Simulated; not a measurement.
```xyz
24
Lattice="5.2612 0.0000 0.0000 0.0000 8.8013 0.0000 0.0000 0.0000 4.7116" Properties=species:S:1:pos:R:3 pbc="T T T"
Si     3.1639     3.2011     1.3232
Ti     2.9774     7.8099     1.4895
Si     4.7279     3.2011     3.6790
Ti     4.9144     7.8099     3.8453
Si     2.0973     1.1995     3.6790
Ti     2.2838     5.3921     3.8453
Si     0.5333     1.1995     1.3232
Ti     0.3468     5.3921     1.4895
O      4.4675     4.1607     0.4553
O      4.6083     8.8648     0.6912
O      3.4243     4.1607     2.8111
O      3.2835     8.8648     3.0470
O      0.7937     0.2399     2.8111
O      0.6529     4.3372     3.0470
O      1.8369     0.2399     0.4553
O      1.9777     4.3372     0.6912
O      1.9715     2.1336     2.1168
O      1.9110     6.4622     2.2540
O      0.6591     2.1336    -0.2390
O      0.7196     6.4622    -0.1018
O      3.2897     2.2671    -0.2390
O      3.3502     6.7398    -0.1018
O      4.6021     2.2671     2.1168
O      4.5416     6.7398     2.2540
```

Values marked by level come from PBE (plane waves to 420 eV, PAW); HSE06 (plane waves to 420 eV, PAW). Geometries and values that name no level are of the first. Spin–orbit coupling is left out; the runs are not spin-polarised; PBE gaps are too small against experiment. Its k-point mesh 4×2×4, Fermi–Dirac width 0.01 eV. HSE06 ran on meshes of its own (3×2×3); its edges and gaps are taken over the mesh and over extra points off it, mostly where PBE has its edges.

Problem. Give the composition and order of this alloy cell, and its volume, bond lengths and gap.

Solution. A 24-atom cell of (Si,Ti)O2 started in the polar orthorhombic (Pca2_1) structure, site fractions Si 0.500, Ti 0.500, short-range order +0.50 among the nearest mixed sites of the first mixed sublattice (0 is random, a negative value favours unlike neighbours), space group Pca2_1 at the end, an ordered arrangement that its symmetry holds.
```
Item                                                                                                                                                                                                                                Result
--------------------------------------------------------  --------------------------------------------------------------------------------------------------------------------------------------------------------------------------------
volume per atom                                                                                                                                                                                                                    9.09 Å³
O–Si bonds (within 1.22 times the sum of covalent radii)                                                                                                                                      1.814 Å on average, from 1.760 to 1.890 (24)
O–Ti bonds (within 1.22 times the sum of covalent radii)                                                                                                                                      1.976 Å on average, from 1.881 to 2.100 (24)
check of the structure type                               not passed: over a tenth of the atoms count other neighbours than the ideal type within 1.2 times their shortest bond (scaled by covalent radii), so no mixing enthalpy is given
PBE gap over the mesh and listed points off it                                                                                                                                                                                     2.55 eV
HSE06 gap (3×2×3 mesh)                                                                                                                                                                                                             4.10 eV
```
